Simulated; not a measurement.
Levels about the gap of amorphous Si26O46 (72 atoms in a cell of 1052 Å³, 2.32 g/cm³; zone centre alone, so wide bands show as single levels with stretches between that a denser mesh fills), at the geometry that PBE relaxed, where it gives 0.0 GPa on a denser mesh. The participation number counts the atoms over which a state spreads; weights are charges in smoothed Voronoi cells. The levels come from a single point, so bond lengths are those of that geometry. Method of the levels: PBE, scalar-relativistic without spin-orbit coupling. Sampling: the zone centre alone; Fermi-Dirac width 0.01 eV; collinear spin, started from moments on atoms (at the end a net moment of 0.0 μB, with unpaired spins of both signs, a broken-symmetry state; no other order was tried). The usual formal charges leave 12 electrons over, so the level spacing at the Fermi energy parts defect or band states and needn't be the band gap. In the spin-polarised cell the level spacing at the Fermi energy can part levels of unlike spin. At PBE the levels at both edges of the gap are localised (band-tail or defect states), and the nearest levels with participation numbers above 9 lie 4.0 eV apart at the zone centre; these too are far from spread over the whole cell.

Preparation: random packing, a CHGNet melt and quench, and a DFT relaxation. O atoms were pushed apart under 1.9 Å during the dynamics, to hinder bonds among them. The hot cell started wider than the set density and was brought back towards it in steps. It is the lowest in DFT energy of 2 quenches. It is a model cell: composition and starting density were chosen by hand, and all elements were melted together. No dispersion term was used. Its density started from and ended at 2.32 g/cm³. Cooling (nominally 590 K/ps over its main leg) ran many orders faster than in experiment, which tends to leave more defects and strain. A cell of this size samples the disorder only roughly. The volume was held where the preparation left it, at a PBE pressure of 0.0 GPa. Stress components on the final sampling reach 1.4 GPa.

```csv
"E - E(highest filled), eV",filling,spin,participation number,largest on,weight Si,weight O
-2.07,filled,up,7.0,"Si, 3 neighbours",0.57,0.43
-1.81,filled,dn,9.7,"Si, 4 neighbours",0.61,0.39
-1.71,filled,up,9.3,"Si, 4 neighbours",0.62,0.38
-0.98,filled,dn,8.0,"Si, 3 neighbours",0.74,0.26
-0.72,filled,up,8.0,"Si, 3 neighbours",0.68,0.32
-0.58,filled,up,7.9,"Si, 3 neighbours",0.71,0.29
0.00,filled,dn,7.0,"Si, 3 neighbours",0.76,0.24
0.64,empty,up,6.0,"Si, 3 neighbours",0.76,0.24
1.17,empty,dn,3.7,"Si, 3 neighbours",0.62,0.38
1.18,empty,dn,3.0,"Si, 2 neighbours",0.71,0.29
1.26,empty,up,2.8,"Si, 2 neighbours",0.71,0.29
2.31,empty,dn,11.4,"Si, 4 neighbours",0.57,0.43
2.34,empty,up,14.0,"Si, 4 neighbours",0.53,0.47
2.73,empty,up,54.1,"Si, 4 neighbours",0.42,0.58
```

Most localised among these is the empty level at +1.26 eV, on a Si atom, which has 2 neighbours (O 1.66 Å, Si 2.51 Å).
